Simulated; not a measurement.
For NiTe₂ (P-3m1, No. 164, 3 atoms in the cell; start mp-2578), PBE-D3(BJ) (PAW) gives:

```
Item                             Result
------------------------------  -------
equilibrium lattice constant a  3.845 Å
lattice parameter c             5.108 Å
```

### Question
What does r²SCAN+rVV10 (plane waves, PAW) give for the same quantities?

### Answer

- lattice constant a: 3.851 Å (increases by 0.2 %)
- lattice parameter c: 5.278 Å (grows by 3.3 %)

Changes are worked out from the printed values.

Unless a cell is named, each level is at its own relaxed cell (PBE-D3(BJ) 21.80, r²SCAN+rVV10 22.60 Å³/atom).

The crystal itself was run without spin with PBE-D3(BJ), r²SCAN+rVV10; a magnetic state was not tried in these runs.

Caveats: the relaxation could not lower the start's symmetry, so the cell can be a saddle point above a distorted one (PBE-D3(BJ), r²SCAN+rVV10). The program's density-functional and Hartree–Fock values are scalar-relativistic unless marked +SOC, with PAW data made under PBE.

A start named mp-… is a Materials Project structure, which need not be a measured phase.
